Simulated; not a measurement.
The structure below was relaxed with PBE-D3(BJ) (plane waves to 420 eV, PAW, no SOC), earlier PAW set, at pressure 75 GPa.

```yaml
crystal:
  lattice:
    - [1.96424, -4.71047, 0.00000]
    - [1.96424, 4.71047, 0.00000]
    - [0.00000, 0.00000, 3.04075]
  atoms:
    - { symbol: Sn, position: [0.87588, 0.12412, 0.25000] }
    - { symbol: Sn, position: [0.12412, 0.87588, 0.75000] }
    - { symbol: S, position: [0.62478, 0.37522, 0.25000] }
    - { symbol: S, position: [0.37522, 0.62478, 0.75000] }
```

Task: Find the space group and the Wyckoff positions.

Result: Space group Cmcm (No. 63); a = 3.928 Å, b = 9.421 Å, c = 3.041 Å, α = β = γ = 90.00°

```csv
atom,site,symmetry,x,y,z
Sn,4c,m2m,0.0000,0.1241,0.7500
S,4c,m2m,0.0000,0.6248,0.2500
```

Task: Describe the coordination.

Result: The crystal has 8 atoms in its conventional cell. Cell: a = 3.9285 Å, b = 9.4209 Å, c = 3.0407 Å, α = β = γ = 90.00°. Sn has 1 S at 2.366 Å and 4 S at 2.484 Å and 2 S at 3.059 Å. S has 1 Sn at 2.366 Å and 4 Sn at 2.484 Å and 2 Sn at 3.059 Å (no clear gap to further neighbours). (Neighbours: up to the widest gap in distance over summed covalent radii, below 1.35, at either atom; cation-cation and far metal-metal contacts left out.)

The mesh was chosen for an insulator and is coarse for the gapless case. From pressure 75 GPa on, the axis ratios lie over 15 % from the base's, so the cell there is far from its starting form. Load acts through the strain it causes; cell and atoms are relaxed under it. Stability against distortions was not tested. Competing high-pressure phases were not computed. All final runs are without spin polarisation. The cell was made from SnS (space group Cmcm, No. 63; a molecular crystal) by this change: pressure 75 GPa.

The program is a code for electronic structure.
